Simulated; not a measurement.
Defect migration in spinel MgAl2O4 with all lengths changed by +1 %: interstitial H, charge state +1. Level of theory: PBE, PAW (plane waves to 420 eV).

56-site cell at the strained lattice (strain from the relaxed PBE one, atoms relaxed), a 2×2×2 k-point mesh shifted by half a step, smearing 0.01 eV, spin-restricted, no finite-size correction. Energies are static. The charge state is imposed; whether it is stable for some Fermi level was not computed. Sites that were not tried may lie lower.

The step: a direct jump of one H atom (a rearrangement that moves the defect's centre by under 1 Å). Atoms about the jump, Cartesian Å from the middle of the jump, before and after:

| atom | x0 | y0 | z0 | x1 | y1 | z1 |
|---|---|---|---|---|---|---|
| H1 | 0.23 | 0.23 | -0.07 | -0.23 | -0.23 | 0.07 |
| O2 | 1.11 | 0.69 | -0.11 | 1.36 | 0.63 | -0.10 |
| O3 | -0.63 | -1.36 | 0.10 | -0.69 | -1.11 | 0.11 |
| Al4 | 1.35 | -1.45 | 0.00 | 1.45 | -1.35 | 0.00 |
| Mg5 | 0.16 | 1.98 | 1.16 | 0.27 | 1.84 | 1.08 |
| Mg6 | -1.84 | -0.27 | -1.08 | -1.98 | -0.16 | -1.16 |
| Al7 | 1.27 | 0.78 | -2.13 | 1.29 | 0.77 | -2.07 |
| Al8 | -0.77 | -1.29 | 2.07 | -0.78 | -1.27 | 2.13 |
| O9 | -0.89 | 0.67 | 2.18 | -0.89 | 0.68 | 2.20 |
| O10 | -0.68 | 0.89 | -2.20 | -0.67 | 0.89 | -2.18 |
| O11 | 1.18 | -1.42 | 1.92 | 1.17 | -1.40 | 1.92 |
| O12 | 1.40 | -1.17 | -1.92 | 1.42 | -1.18 | -1.92 |
| O13 | -2.90 | 0.89 | 0.11 | -2.98 | 0.91 | 0.12 |
| O14 | -0.91 | 2.98 | -0.12 | -0.89 | 2.90 | -0.11 |
| O15 | 3.22 | -1.13 | -0.09 | 3.29 | -1.18 | -0.11 |
| O16 | 1.18 | -3.29 | 0.11 | 1.13 | -3.22 | 0.09 |
| Al17 | 3.50 | 0.77 | 0.01 | 3.35 | 0.80 | 0.01 |
| Al18 | -0.80 | -3.35 | -0.01 | -0.77 | -3.50 | -0.01 |

Problem. Predict the transition state.

Solution. 
```csv
atom,x,y,z
H1,0.11,-0.11,0.00
O2,1.14,0.59,-0.11
O3,-0.59,-1.14,0.11
Al4,1.42,-1.43,0.00
Mg5,0.21,1.89,1.10
Mg6,-1.89,-0.21,-1.10
Al7,1.25,0.77,-2.09
Al8,-0.77,-1.25,2.09
O9,-0.89,0.69,2.21
O10,-0.69,0.89,-2.21
O11,1.19,-1.42,1.93
O12,1.42,-1.19,-1.93
O13,-2.94,0.91,0.12
O14,-0.91,2.95,-0.12
O15,3.26,-1.15,-0.10
O16,1.15,-3.26,0.10
Al17,3.43,0.78,0.01
Al18,-0.78,-3.43,-0.01
```
It lies 0.28 eV above the start and 0.28 eV above the end. The saddle point's order was not checked, and it lies on a symmetry element of the cell, where a band can be held.
